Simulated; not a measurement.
The reference is a 16-atom supercell of ZrC in the rock salt structure (space group Fm-3m, No. 225; a = 4.709 Å) at its relaxed geometry.

(Cell as relaxed with PBE.)

Levels (PAW): PBE (420 eV, no SOC); r2SCAN (500 eV, spin-orbit coupling left out).

Each level relaxes its own structure. With the defect, the two relaxations ended in different arrangements (space group R3m with PBE, Imm2 with r2SCAN), so the differences below mix the change of structure with that of functional, and neither arrangement is shown to be the lowest.

The change: one Zr atom is replaced by C, atoms relaxed at fixed cell, starting from a slightly rattled geometry.

| quantity | PBE | r2SCAN |
|---|---|---|
| pressure | -3.0 GPa | 1.9 GPa |
| largest displacement of a host atom from its site in the perfect cell | 0.46 Å | 0.38 Å |
| shift of the substituted atom off its lattice site | 1.19 Å | 1.29 Å |

PBE's pressure lies 4.82 GPa below r2SCAN's; PBE's largest displacement of a host atom from its site in the perfect cell lies 0.087 Å above r2SCAN's; PBE's shift of the substituted atom off its lattice site lies 0.10 Å below r2SCAN's. Neither level is exact; r2SCAN is the comparison here, not a measurement.

The cell is small, so the values are those of an ordered compound at a high defect concentration; dilute-limit values will differ. All final runs are without spin polarisation.
